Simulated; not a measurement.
A periodic model of liquid or glassy (it is in mid-quench) W$_{30}$N$_{20}$: The frame is taken from the quench, at a set temperature of 2392 K (mean kinetic temperature of the ramp that ends there 2709 K), run with the CHGNet potential and a short-range wall. N atoms were pushed apart under 1.9 Å during the dynamics, to hinder bonds among them. The volume is set by the preparation, not predicted. It is a model cell: composition and starting density were chosen by hand, and all elements were melted together. Formal charges leave 120 electrons over. Levels lie close to the Fermi energy in this frame, and no moments were tried. The stretch lasted under a few ps.

```yaml
crystal:
  lattice:
    - [8.63451, 0.00000, 0.00000]
    - [0.00000, 8.63451, 0.00000]
    - [0.00000, 0.00000, 8.63451]
  atoms:
    - { symbol: W, position: [0.88852, 0.01846, 0.32926] }
    - { symbol: W, position: [0.01804, 0.54067, 0.68506] }
    - { symbol: W, position: [0.59374, 0.48936, 0.01412] }
    - { symbol: W, position: [0.20964, 0.45222, 0.25032] }
    - { symbol: W, position: [0.72596, 0.51597, 0.63038] }
    - { symbol: W, position: [0.75416, 0.27128, 0.16119] }
    - { symbol: W, position: [0.68665, 0.19701, 0.48258] }
    - { symbol: W, position: [0.92776, 0.23598, 0.88126] }
    - { symbol: W, position: [0.05492, 0.19352, 0.57936] }
    - { symbol: W, position: [0.29575, 0.39201, 0.87650] }
    - { symbol: W, position: [0.72128, 0.02542, 0.95880] }
    - { symbol: W, position: [0.98846, 0.90411, 0.01906] }
    - { symbol: W, position: [0.68901, 0.90846, 0.64083] }
    - { symbol: W, position: [0.54480, 0.69208, 0.42662] }
    - { symbol: W, position: [0.50798, 0.99649, 0.29900] }
    - { symbol: W, position: [0.33150, 0.23000, 0.11632] }
    - { symbol: W, position: [0.26168, 0.05527, 0.91389] }
    - { symbol: W, position: [0.88035, 0.74070, 0.47689] }
    - { symbol: W, position: [0.89618, 0.46338, 0.39023] }
    - { symbol: W, position: [0.45509, 0.69861, 0.81165] }
    - { symbol: W, position: [0.74621, 0.74760, 0.15775] }
    - { symbol: W, position: [0.32647, 0.21809, 0.40191] }
    - { symbol: W, position: [0.95968, 0.52156, 0.99707] }
    - { symbol: W, position: [0.55512, 0.22358, 0.76329] }
    - { symbol: W, position: [0.13407, 0.84783, 0.72916] }
    - { symbol: W, position: [0.16185, 0.87523, 0.42700] }
    - { symbol: W, position: [0.36067, 0.80308, 0.09528] }
    - { symbol: W, position: [0.39313, 0.99238, 0.63045] }
    - { symbol: W, position: [0.78541, 0.71460, 0.84016] }
    - { symbol: W, position: [0.27284, 0.56251, 0.53319] }
    - { symbol: N, position: [0.48602, 0.02999, 0.05602] }
    - { symbol: N, position: [0.22843, 0.63420, 0.77637] }
    - { symbol: N, position: [0.18964, 0.60868, 0.06114] }
    - { symbol: N, position: [0.53272, 0.21504, 0.26101] }
    - { symbol: N, position: [0.33159, 0.67607, 0.29992] }
    - { symbol: N, position: [0.69706, 0.88009, 0.35390] }
    - { symbol: N, position: [0.49295, 0.56630, 0.62359] }
    - { symbol: N, position: [0.88348, 0.35305, 0.58971] }
    - { symbol: N, position: [0.96553, 0.96779, 0.57161] }
    - { symbol: N, position: [0.96873, 0.80079, 0.24661] }
    - { symbol: N, position: [0.69123, 0.52258, 0.24746] }
    - { symbol: N, position: [0.93067, 0.11363, 0.07142] }
    - { symbol: N, position: [0.75452, 0.11026, 0.70165] }
    - { symbol: N, position: [0.26494, 0.99652, 0.23486] }
    - { symbol: N, position: [0.55872, 0.72145, 0.03798] }
    - { symbol: N, position: [0.12546, 0.39083, 0.47830] }
    - { symbol: N, position: [0.76016, 0.49786, 0.85530] }
    - { symbol: N, position: [0.48880, 0.28500, 0.56665] }
    - { symbol: N, position: [0.10546, 0.32159, 0.03646] }
    - { symbol: N, position: [0.38805, 0.44771, 0.05901] }
```

These are PBE, scalar-relativistic without spin-orbit coupling (plane waves to 420 eV, PAW) values and carry that method's errors. Sampling: one k-point at (1/4, 1/4, 1/4); Fermi-Dirac width 0.1 eV; no spin polarisation. One k-point is coarse where levels lie close to the Fermi energy, as here: forces can move by some tenths of an eV/Å on a denser mesh.

What static pressure (without the ions' kinetic part) does the frame have on this sampling and cutoff?

6.56 GPa

Give the DFT forces beside those of the CHGNet potential, and the mean absolute difference of the components.


```
atom     Fx     Fy     Fz  Fx CHGNet  Fy CHGNet  Fz CHGNet
----  -----  -----  -----  ---------  ---------  ---------
W1     0.69   0.96  -1.34       0.95       0.83      -1.36
W2     2.87  -1.19   1.08       2.11      -1.16       1.36
W3     3.48  -0.13   0.30       2.91      -0.79       0.37
W4    -1.56   5.33  -0.92      -1.80       4.44      -2.69
W5    -5.86  -1.38  -1.75      -4.40      -0.26      -0.95
W6    -0.02  -0.41   1.73      -0.16       0.01       1.18
W7    -0.30   2.26   0.37       0.25       1.57      -0.81
W8     1.65   0.34  -0.36       1.51       1.05      -1.80
W9     0.13  -1.96   0.83       0.21      -2.10       0.84
W10   -3.24   0.88  -5.21      -4.73       1.52      -4.01
W11   -1.61  -0.39   0.22      -1.76       0.05       0.33
W12    2.45  -2.19   0.48       1.82      -2.58       0.38
W13   -1.71  -0.87  -0.42      -1.66      -0.65      -1.39
W14    0.68   0.31  -1.18      -0.41       0.05      -0.65
W15    0.56  -1.10  -1.57      -1.04      -1.38      -0.90
W16    2.59  -1.52   0.37       1.63      -3.10       0.03
W17   -0.47  -2.20  -3.52       0.41      -1.68      -3.08
W18    1.22   0.11  -0.13       0.93       1.66       0.04
W19    0.50  -2.03  -3.88       0.09      -1.20      -4.17
W20   -1.07   2.92  -2.23      -1.05       1.34      -1.11
W21    1.90  -1.57   2.20       2.06      -0.77       1.89
W22   -0.11   0.27   4.74      -0.15      -0.39       3.38
W23    2.12  -1.08   2.91       2.59      -0.72       2.48
W24   -1.31   0.43   2.52      -0.45      -0.38       2.99
W25   -1.35  -1.24  -0.03      -1.10      -0.08      -0.29
W26    2.06   0.94  -2.18       0.85       0.77      -1.99
W27   -3.09   0.34   1.47      -3.90       0.82       2.20
W28   -0.49  -0.03  -0.10      -0.69       0.00      -0.66
W29    2.26   6.05   0.85       1.68       5.01       0.82
W30    1.78   2.09  -0.54       1.02       2.15       0.36
N31   -0.76  -1.56  -1.29      -0.45      -1.15      -1.51
N32   -0.14  -0.37  -1.37       0.27      -1.30      -1.60
N33   -2.19   1.36  -0.04      -1.76       0.62       0.46
N34    1.61   2.80   0.85       1.27       2.93       1.02
N35   -0.50  -1.61   2.49       0.05      -0.61       2.02
N36    0.39  -1.72   1.85       0.87      -2.00       1.80
N37   -0.65   0.17  -1.46      -0.34       0.46      -1.08
N38   -0.89  -0.62   1.11      -0.17      -2.00       1.18
N39    1.66  -0.87  -1.36       1.49      -1.14      -1.21
N40    0.53   0.96   0.44       1.11       1.19       0.66
N41   -0.82   0.12  -0.14       0.01      -0.54      -0.20
N42   -2.54   0.18   2.08      -2.46       0.03       3.09
N43    0.94   2.03   2.71       0.91       1.99       2.63
N44    0.21   0.16   0.63       0.32       0.11       1.09
N45   -1.53   0.41  -2.26      -0.84      -0.02      -2.51
N46    0.48  -0.12  -1.98       1.27       0.13      -1.40
N47    0.37  -4.70   0.80       1.43      -3.61       0.36
N48   -1.58  -0.74  -1.22      -1.42      -0.32      -1.68
N49    1.52   0.41  -0.90       1.15       1.02      -0.48
N50   -0.86  -0.19   4.37      -0.41       0.16       4.53
```
(forces in eV/Å)
Mean absolute difference 0.520 eV/Å against an r.m.s. DFT component of 1.84 eV/Å.
